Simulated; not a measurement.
Surface: alpha-Al2O3(0001), fully hydroxylated, (sqrt3 x sqrt3)R30 cell, 3 oxygen layers, lowest OH layer fixed; cell 8.3 x 8.3 Å at 120°; about 4 Å thick over the host's atoms, 18 atoms held. All values below come from PBE-D3(BJ) (plane waves to 420 eV, PAW). Sampling: 1x1x1 k points. The slab states were run without spin polarisation. A thicker slab, a larger cell or a denser mesh can move such energies by a tenth of an eV or more. Energies are static: no zero-point or thermal part. Each state was relaxed from one prepared geometry.

End state of this step: SiHCl3 exchanges a ligand with a surface O-H group and HCl forms. Atoms near the product:

```
atom     x (Å)   y (Å)  z (Å)
------  ------  ------  -----
O(0)    -6.410   5.445  6.161
O(2)    -4.062   6.963  6.213
O(3)    -3.915   4.243  6.383
O(4)    -6.333   8.305  6.136
O(5)    -1.570   8.341  6.184
O(6)    -1.619   5.453  6.116
O(7)    -4.043   9.550  6.105
Al(9)   -2.432   9.687  5.298
Al(10)  -4.800   5.511  5.327
Al(14)  -4.811   8.278  4.950
O(17)   -5.524   6.789  4.034
H(48)   -6.342   5.204  7.101
H(50)   -3.078   6.945  6.198
H(51)   -4.366   7.393  7.590
H(52)   -6.026   8.411  7.059
H(53)   -1.395   8.557  7.110
H(54)   -1.619   5.164  7.044
H(55)   -4.612  10.339  6.102
Si(a0)  -3.809  12.066  7.937
Cl(a1)  -4.751   7.880  8.845
Cl(a2)  -5.612  12.532  8.929
Cl(a3)  -2.385  13.100  9.035
H(a4)   -3.621  10.637  8.208
```

What energy does it take to move HCl into the gas, one a cell, with the surface relaxed behind it, and what are its closest contacts before it leaves?

0.63 eV. Its closest contacts to the rest of the cell: H(51)...O(2) 1.47 Å, H(51)...H(50) 1.95 Å, H(51)...H(52) 2.02 Å.
